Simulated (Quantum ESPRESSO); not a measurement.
**Quantum ESPRESSO run on LaSbIr (Pnma, 12 atoms in the cell): self-consistent single point**

Method of the run: PBEsol, GBRV 1.5 ultrasoft (PBESOL) pseudopotentials (plane waves; Quantum ESPRESSO).

Input as run:

```fortran
&control
  calculation = 'scf'
  prefix = 'LaSbIr'
  outdir = './work'
  pseudo_dir = './'
  tprnfor = .true.
  tstress = .true.
/
&system
  ibrav = 0
  nat = 12
  ntyp = 3
  ecutwfc = 40
  ecutrho = 320
  occupations = 'smearing'
  smearing = 'gauss'
  degauss = 0.0147
/
&electrons
  conv_thr = 1.0d-9
  mixing_beta = 0.3
/
ATOMIC_SPECIES
La   138.9055  la_pbesol_v1.uspp.F.UPF
Sb   121.7600  sb_pbesol_v1.4.uspp.F.UPF
Ir   192.2170  ir_pbesol_v1.2.uspp.F.UPF
CELL_PARAMETERS angstrom
   7.5243190000     0.0000000000     0.0000000000
   0.0000000000     4.6076960000     0.0000000000
   0.0000000000     0.0000000000     7.9582690000
ATOMIC_POSITIONS crystal
La    0.5181800000    0.2500000000    0.8088500000
La    0.4818200000    0.7500000000    0.1911500000
La    0.9818200000    0.7500000000    0.3088500000
La    0.0181800000    0.2500000000    0.6911500000
Sb    0.6733100000    0.2500000000    0.4144100000
Sb    0.3266900000    0.7500000000    0.5855900000
Sb    0.8266900000    0.7500000000    0.9144100000
Sb    0.1733100000    0.2500000000    0.0855900000
Ir    0.7991800000    0.2500000000    0.0927300000
Ir    0.2008200000    0.7500000000    0.9072700000
Ir    0.7008200000    0.7500000000    0.5927300000
Ir    0.2991800000    0.2500000000    0.4072700000
K_POINTS automatic
3 5 3  1 1 1
```

Log, with long lists cut:

```
     Message from routine setup:
     using ibrav=0 with symmetry is DISCOURAGED, use correct ibrav instead
     G-vector sticks info
     --------------------
     sticks:   dense  smooth     PW     G-vecs:    dense   smooth      PW
     Sum        3153    1575    461               179869    63699    9869

     bravais-lattice index     =            0
     lattice parameter (alat)  =      14.2189  a.u.
     unit-cell volume          =    1861.9424 (a.u.)^3
     number of atoms/cell      =           12
     number of atomic types    =            3
     number of electrons       =       164.00
     number of Kohn-Sham states=           98
     kinetic-energy cutoff     =      40.0000  Ry
     charge density cutoff     =     320.0000  Ry
     scf convergence threshold =      1.0E-09
     mixing beta               =       0.3000
     number of iterations used =            8  plain     mixing
     Exchange-correlation= SLA  PW   PSX  PSC
                           (   1   4  10   8   0   0   0)

     crystal axes: (cart. coord. in units of alat)
               a(1) = (   1.000000   0.000000   0.000000 )
               a(2) = (   0.000000   0.612374   0.000000 )
               a(3) = (   0.000000   0.000000   1.057673 )

     reciprocal axes: (cart. coord. in units 2 pi/alat)
               b(1) = (  1.000000  0.000000  0.000000 )
               b(2) = (  0.000000  1.632989  0.000000 )
               b(3) = (  0.000000  0.000000  0.945472 )

     ./la_pbesol_v1.uspp.F.UPF
     Pseudo is Ultrasoft + core correction, Zval = 11.0
     Using radial grid of  995 points,  8 beta functions with:
     Q(r) pseudized with  8 coefficients,  rinner =    1.700   1.700   1.700
                                                       1.700   1.700   1.700
                                                       1.700

     ./sb_pbesol_v1.4.uspp.F.UPF
     Pseudo is Ultrasoft + core correction, Zval = 15.0
   [... lines left out ...]
                       cart. coord. in units 2pi/alat
        k(    1) = (   0.1666667   0.1632989   0.1575786), wk =   0.3555556
        k(    2) = (   0.1666667   0.1632989  -0.4727359), wk =   0.1777778
        k(    3) = (   0.1666667   0.4898968   0.1575786), wk =   0.3555556
        k(    4) = (   0.1666667   0.4898968  -0.4727359), wk =   0.1777778
        k(    5) = (   0.1666667  -0.8164947   0.1575786), wk =   0.1777778
        k(    6) = (   0.1666667  -0.8164947  -0.4727359), wk =   0.0888889
        k(    7) = (  -0.5000000   0.1632989   0.1575786), wk =   0.1777778
        k(    8) = (  -0.5000000   0.1632989  -0.4727359), wk =   0.0888889
        k(    9) = (  -0.5000000   0.4898968   0.1575786), wk =   0.1777778
        k(   10) = (  -0.5000000   0.4898968  -0.4727359), wk =   0.0888889
        k(   11) = (  -0.5000000  -0.8164947   0.1575786), wk =   0.0888889
        k(   12) = (  -0.5000000  -0.8164947  -0.4727359), wk =   0.0444444

     Dense  grid:   179869 G-vectors     FFT dimensions: (  90,  50,  90)

     Smooth grid:    63699 G-vectors     FFT dimensions: (  60,  36,  64)

     Initial potential from superposition of free atoms

     starting charge     157.8823, renormalised to     164.0000

     negative rho (up, down):  1.798E+00 0.000E+00
     Self-consistent Calculation

     iteration #  1     ecut=    40.00 Ry     beta= 0.30
     Davidson diagonalization with overlap
     ethr =  1.00E-02,  avg # of iterations =  2.0

     negative rho (up, down):  1.458E+00 0.000E+00

     total energy              =   -1867.36506181 Ry
     estimated scf accuracy    <      23.36648099 Ry

     iteration #  2     ecut=    40.00 Ry     beta= 0.30
     Davidson diagonalization with overlap
     ethr =  1.00E-02,  avg # of iterations =  4.1

     negative rho (up, down):  1.510E+00 0.000E+00

     total energy              =   -1874.25528089 Ry
     estimated scf accuracy    <      10.25976587 Ry

     iteration #  3     ecut=    40.00 Ry     beta= 0.30
     Davidson diagonalization with overlap
     ethr =  6.26E-03,  avg # of iterations =  1.9

     negative rho (up, down):  1.530E+00 0.000E+00

     total energy              =   -1874.19132345 Ry
     estimated scf accuracy    <       1.70299193 Ry

   [... 12 blocks of this kind left out ...]

     iteration # 16     ecut=    40.00 Ry     beta= 0.30
     Davidson diagonalization with overlap
     ethr =  3.73E-12,  avg # of iterations =  5.0

     negative rho (up, down):  1.489E+00 0.000E+00

     total energy              =   -1874.57503229 Ry
     estimated scf accuracy    <          1.5E-09 Ry

     iteration # 17     ecut=    40.00 Ry     beta= 0.30
     Davidson diagonalization with overlap
     ethr =  9.16E-13,  avg # of iterations =  2.2

     negative rho (up, down):  1.489E+00 0.000E+00
     End of self-consistent calculation

          k = 0.1667 0.1633 0.1576 (  7955 PWs)   bands (ev):

   -32.8155 -32.8151 -32.8147 -32.8142 -32.7822 -32.7822 -32.7814 -32.7814
   -32.7354 -32.7350 -32.7341 -32.7340 -16.8182 -16.7828 -16.7576 -16.7277
   -13.2950 -13.2945 -13.2919 -13.2916 -13.2912 -13.2911 -13.2897 -13.2881
   -13.2869 -13.2868 -13.2829 -13.2826 -13.2787 -13.2774 -13.2706 -13.2698
   -13.2650 -13.2626 -13.2593 -13.2591  -1.0440  -0.9142  -0.8462  -0.8096
    -0.6559  -0.5944  -0.4615  -0.4386  -0.4198  -0.3748  -0.3516  -0.2854
     4.7475   5.5928   5.9213   6.1245  10.2470  10.5430  10.7924  11.1108
    11.1851  11.4594  11.5794  11.6102  11.7835  11.9956  12.2768  12.4486
    12.7381  12.9264  13.0034  13.1893  13.2897  13.3786  13.5061  13.5476
    13.7614  13.8487  14.0596  14.2519  14.4483  14.6068  15.0063  15.0290
    15.5398  15.7566  16.1805  16.2546  16.4398  16.6734  16.8560  17.2205
    17.5253  17.6256  17.6501  17.8228  17.9181  17.9287  18.0178  18.0516
    18.0810  18.1105

          k = 0.1667 0.1633-0.4727 (  7960 PWs)   bands (ev):

   -32.8152 -32.8152 -32.8145 -32.8145 -32.7822 -32.7822 -32.7814 -32.7814
   -32.7352 -32.7352 -32.7340 -32.7340 -16.8044 -16.8044 -16.7387 -16.7387
   -13.2945 -13.2945 -13.2915 -13.2915 -13.2912 -13.2912 -13.2891 -13.2891
   -13.2873 -13.2873 -13.2827 -13.2827 -13.2781 -13.2781 -13.2702 -13.2702
   -13.2637 -13.2637 -13.2592 -13.2592  -0.9494  -0.9494  -0.8146  -0.8146
    -0.6440  -0.6440  -0.4769  -0.4769  -0.4054  -0.4054  -0.3201  -0.3201
     5.1793   5.1793   6.0179   6.0179  10.5746  10.5746  10.8022  10.8022
    11.2423  11.2423  11.5772  11.5772  11.9481  11.9481  12.1807  12.1807
    12.9337  12.9337  13.1024  13.1024  13.3651  13.3651  13.5918  13.5918
    13.8587  13.8587  14.2015  14.2015  14.5755  14.5755  15.1183  15.1183
    15.6038  15.6038  15.6851  15.6851  16.4742  16.4742  17.0686  17.0686
    17.4535  17.4535  17.8239  17.8239  18.0081  18.0081  18.0682  18.0682
    18.1430  18.1431

   [... 10 blocks of this kind left out ...]

     the Fermi energy is    15.5331 ev

!    total energy              =   -1874.57503229 Ry
   [... lines left out ...]

     Forces acting on atoms (cartesian axes, Ry/au):

     atom    1 type  1   force =    -0.00078834   -0.00000000    0.00095150
     atom    2 type  1   force =     0.00078834    0.00000000   -0.00095150
     atom    3 type  1   force =     0.00078834   -0.00000000    0.00095150
     atom    4 type  1   force =    -0.00078834   -0.00000000   -0.00095150
     atom    5 type  2   force =     0.00172668    0.00000000    0.00077419
     atom    6 type  2   force =    -0.00172668    0.00000000   -0.00077419
     atom    7 type  2   force =    -0.00172668   -0.00000000    0.00077419
     atom    8 type  2   force =     0.00172668    0.00000000   -0.00077419
     atom    9 type  3   force =    -0.00228264    0.00000000   -0.00112759
     atom   10 type  3   force =     0.00228264   -0.00000000    0.00112759
     atom   11 type  3   force =     0.00228264    0.00000000   -0.00112759
     atom   12 type  3   force =    -0.00228264    0.00000000    0.00112759

     Total force =     0.006809     Total SCF correction =     0.000008

     negative rho (up, down):  1.489E+00 0.000E+00
          total   stress  (Ry/bohr**3)                   (kbar)     P=      -17.22
  -0.00014272   0.00000000   0.00000000          -21.00        0.00        0.00
   0.00000000  -0.00011291   0.00000000            0.00      -16.61        0.00
   0.00000000   0.00000000  -0.00009553            0.00        0.00      -14.05

   JOB DONE.
```

The run converged in 17 iterations.

The starting cell comes from a database of computed structures (which also holds hypothetical and non-ambient phases and stackings), without a prior relaxation at this level. Its lattice was rescaled by a random factor within 2.5 % of one. Spin polarisation is off.

Cost on one core of a shared machine: roughly 10 min.
